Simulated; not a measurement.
Take CuI in the zinc blende structure (space group F-43m, No. 216; a = 6.021 Å) as the base.

One thing is altered: full substitution I → Cl; the structure is relaxed again.

Levels (PAW, earlier PAW set): r2SCAN (500 eV, no spin-orbit coupling); HSE06 (420 eV, without spin-orbit coupling); HSE06+SOC (420 eV, noncollinear with spin-orbit coupling).

At the geometry relaxed with r2SCAN, these levels gave the following band gaps, in shuffled order: (a) 2.34 eV, (b) 0.96 eV, (c) 2.40 eV.

Task: Match each gap to its level.

Result: (a) HSE06+SOC; (b) r2SCAN; (c) HSE06.

Single points use the geometry relaxed with r2SCAN. The spin-orbit shifts are approximate. Stability against distortions was not tested. No Hubbard U is applied. The runs without spin-orbit coupling are not spin-polarised.
